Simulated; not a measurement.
For Hf2O (model structure, started from the Ca2N type, R-3m, No. 166, 3 atoms in the cell), PBE (PAW) gives:

| Item | Result |
|---|---|
| lattice constant a | 3.132 Å |
| lattice parameter c | 16.429 Å |
| bulk modulus | 162 GPa |
| cohesive energy | 6.86 eV/atom |

### Question
What does r²SCAN (PAW) give for the same quantities?

### Answer

- lattice constant a: 3.104 Å (falls by 0.9 %)
- lattice parameter c: 16.385 Å (drops by 0.3 %)
- bulk modulus: 175 GPa (grows by 8.0 %)
- cohesive energy: 6.89 eV/atom (rises by 0.03 eV/atom)

Changes are worked out from the printed values.

Unless a cell is named, each level is at its own relaxed cell (PBE 15.50, r²SCAN 15.19 Å³/atom).

Levels without +SOC leave out spin–orbit coupling, which shifts energies and cells of such heavy elements.

Caveats: the bulk modulus is −V dP/dV from two relaxed cells at ±2 % in volume (PBE, r²SCAN). The program's density-functional and Hartree–Fock values are scalar-relativistic unless marked +SOC, with PAW data made under PBE.

A model structure was made by putting elements into a prototype or built by hand; it is no filed structure, need not be a known phase, and can be a saddle point held by its symmetry.
